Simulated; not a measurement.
Base system: CsGeCl$_{3}$ (space group R3m, No. 160; a = 7.4881 Å, c = 9.2250 Å (hexagonal axes); a cell from a computed database, its experimental status unchecked). Axes: x lies along a and z along c of the hexagonal cell.

Perturbation: tensor shear ε_xz = −2.12 % (engineering shear γ = -0.0424), atoms relaxed at fixed cell.

Levels (PAW): PBEsol (420 eV, no spin-orbit coupling); r2SCAN (500 eV, no spin-orbit coupling).

The geometry is relaxed with PBEsol.

PBEsol pressure: 0.06 GPa
PBEsol band gap: 1.26 eV
PBEsol width of the top valence band: 2.83 eV

Problem. What does r2SCAN give at this geometry for the pressure, band gap and width of the top valence band?

Solution. The pressure rises by 0.876 GPa to 0.93 GPa; the band gap goes up by 0.336 eV, from 1.26 eV to 1.59 eV; the width of the top valence band goes up by 0.24 eV, from 2.83 eV to 3.07 eV.

Single points use the geometry relaxed with PBEsol. Their cutoffs differ, which shifts pressures a little. The cells carry an imposed strain or load. Stability against distortions was not tested.
